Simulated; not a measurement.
Cell and atoms of amorphous Si24O48Cu:

```
CELL_PARAMETERS angstrom
     10.42636    -0.52130    -0.03226
     -0.52130    10.31831     0.32493
     -0.03226     0.32493    10.25516
ATOMIC_POSITIONS crystal
  Si 0.10836 0.38302 0.09997
  Si 0.70780 0.66824 0.19260
  Si 0.94769 0.63993 0.72773
  Si 0.93639 0.21327 0.91450
  Si 0.58195 0.73352 0.93082
  Si 0.05862 0.04046 0.26143
  Si 0.90194 0.45859 0.28893
  Si 0.58054 0.18609 0.12770
  Si 0.80891 0.17879 0.34038
  Si 0.28308 0.49259 0.69373
  Si 0.09703 0.64052 0.97341
  Si 0.68564 0.30091 0.86968
  Si 0.57221 0.53402 0.69831
  Si 0.89097 0.84865 0.77941
  Si 0.43915 0.89070 0.58943
  Si 0.29608 0.21866 0.23744
  Si 0.93870 0.82561 0.08113
  Si 0.23816 0.08048 0.48875
  Si 0.04901 0.48164 0.53085
  Si 0.32382 0.74725 0.84936
  Si 0.11493 0.24351 0.68156
  Si 0.72457 0.96818 0.56767
  Si 0.68384 0.03520 0.93849
  Si 0.61172 0.71835 0.46546
  O  0.60942 0.68693 0.31163
  O  0.21504 0.35080 0.75198
  O  0.63184 0.64394 0.05431
  O  0.36268 0.84851 0.72529
  O  0.42916 0.47601 0.65107
  O  0.62499 0.30490 0.01743
  O  0.77633 0.09594 0.47770
  O  0.02028 0.57508 0.85079
  O  0.68112 0.17507 0.24831
  O  0.64873 0.14915 0.82543
  O  0.19273 0.12836 0.62714
  O  0.56752 0.65049 0.79942
  O  0.04632 0.32285 0.56016
  O  0.84309 0.32865 0.87689
  O  0.72547 0.83740 0.48572
  O  0.34434 0.97712 0.50339
  O  0.19140 0.10397 0.18907
  O  0.80057 0.80261 0.15649
  O  0.93600 0.88146 0.92687
  O  0.19212 0.76993 0.92526
  O  0.82223 0.95963 0.69436
  O  0.02586 0.91894 0.17296
  O  0.43786 0.21006 0.17757
  O  0.93523 0.53552 0.61765
  O  0.63865 0.41166 0.76752
  O  0.97286 0.40828 0.16559
  O  0.29529 0.59962 0.80219
  O  0.22926 0.34973 0.19387
  O  0.58369 0.04690 0.05880
  O  0.93464 0.12534 0.27176
  O  0.43512 0.76240 0.96085
  O  0.81578 0.69738 0.78015
  O  0.64279 0.59268 0.56186
  O  0.66613 0.87970 0.90513
  O  0.01568 0.79659 0.69648
  O  0.19341 0.54389 0.57203
  O  0.10849 0.00917 0.41442
  O  0.30136 0.20566 0.39731
  O  0.83704 0.33060 0.37398
  O  0.83523 0.09016 0.97757
  O  0.99896 0.68619 0.08014
  O  0.47275 0.76647 0.50785
  O  0.17191 0.52197 0.03547
  O  0.00725 0.17259 0.78346
  O  0.79027 0.54862 0.24021
  O  0.57670 0.97625 0.61655
  O  0.05774 0.26535 0.00588
  O  0.01572 0.52578 0.38087
  Cu 0.03440 0.82208 0.49307
```

Methods: PBE, scalar-relativistic without spin-orbit coupling; r2SCAN, scalar-relativistic without spin-orbit coupling; HSE06, scalar-relativistic without spin-orbit coupling. Neutral PBE cell, relaxed at the zone centre; sampling for its pressure and energy: a 2×2×2 Γ-centred mesh; Fermi-Dirac width 0.02 eV; collinear spin, started from a total moment of 1 μB. In the spin-polarised cell the level spacing at the Fermi energy can part levels of unlike spin. Exact exchange is cut at the faces of this 10 Å cell, which leaves hybrid gaps a finite-size error.

Preparation: random packing, a CHGNet melt and quench, and a DFT relaxation. O atoms were pushed apart under 1.9 Å during the dynamics, to hinder bonds among them. The hot cell started wider than the set density and was brought back towards it in steps. It is the lowest in DFT energy of 2 quenches. It is a model cell: composition and starting density were chosen by hand, and all elements were melted together. No dispersion term was used. Its density started from a set value of 2.27 and ended at 2.27 g/cm³. The quench (nominally 400 K/ps over its main leg) was far faster than any real one, so the model tends to hold more defects than a real film. One small periodic cell is one sample of the glass; other quenches scatter about these values. The volume was held where the preparation left it and the shape relaxed.

Give the pressure, the energy against reference phases and the spacing of the highest filled and lowest empty levels.


* **Pressure on a 2×2×2 Γ-centred mesh**: 0.89 GPa
* **Largest force and stress component on that mesh (the relaxation ran on the zone centre alone)**: 0.34 eV/Å and 0.9 GPa
* **Energy relative to alpha cristobalite + fcc Cu (lowest mix at this level among the phases computed, not always the ambient ones)**: 0.147 eV/atom
* **Level spacing at the Fermi energy on a 2×2×2 Γ-centred mesh (PBE)**: 0.17 eV
* **Level spacing at the Fermi energy at the zone centre (PBE)**: 0.42 eV
* **Level spacing at the Fermi energy at the zone centre (r2SCAN)**: 0.77 eV
* **Level spacing at the Fermi energy at the zone centre (HSE06)**: 1.07 eV
* **Net moment**: 1.00 μB

At PBE and the zone centre, how localised are the states just below and above the Fermi level (participation number: the atoms over which a state spreads)?

The highest filled state is spread over 4.6 atoms' worth, largest on Cu73, with weights by element (charge in smoothed Voronoi cells) O 0.45, Cu 0.45, Si 0.10. The lowest empty state is spread over 9.9 atoms' worth, largest on Cu73, with weights by element (charge in smoothed Voronoi cells) O 0.54, Cu 0.30, Si 0.16.

At PBE the levels at the filled edge of the gap are localised (band-tail or defect states). The spacing is well above the smearing width but comparable to the bands' dispersion over the mesh, so it is a value of this cell and mesh.

Bonds are counted up to Si-Si 2.60 Å, Si-O 1.90 Å, Si-Cu 2.67 Å, O-O 1.58 Å, O-Cu 2.38 Å, Cu-Cu 2.90 Å. Two cations that share two anions don't count as bonded, nor two that share one unless they lie closer than Si-Si 2.38 Å, Si-Cu 2.60 Å, Cu-Cu 2.82 Å.
